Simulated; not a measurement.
Given:

```
CELL_PARAMETERS angstrom
      3.05734     0.00000     0.00000
     -1.52867     2.64774     0.00000
      0.00000     0.00000    11.23717
ATOMIC_POSITIONS crystal
  Mo 0.33333 0.66667 0.25000
  Mo 0.66667 0.33333 0.75000
  S  0.33333 0.66667 0.61040
  S  0.66667 0.33333 0.11040
  S  0.66667 0.33333 0.38960
  S  0.33333 0.66667 0.88960
```

A single point on MoS2 with a change (pressure 7 GPa), its geometry relaxed with PBEsol-D3(BJ).

Method: plane-wave PAW DFT at the PBEsol level (unnamed code 420 eV), spin-orbit coupling included. Settings: 12×12×3 k-points, 0.05 eV Fermi–Dirac smearing.

### Question
What is the computed width of the top valence band?

### Answer
2.10 eV.

### Question
Estimate the band gap.

### Answer
0.18 eV.

Single points use the geometry relaxed with PBEsol-D3(BJ). Load acts through the strain it causes; cell and atoms are relaxed under it. Whether these cells are dynamically stable was not tested. Competing high-pressure phases were not computed. The cell was made from MoS2 in the 2H-MoS2 type structure (space group P6_3/mmc, No. 194; layered, stacked along the Cartesian z axis) by this change: pressure 7 GPa. The zero or small gap of MoS2 under pressure 7 GPa can change with the level of theory.
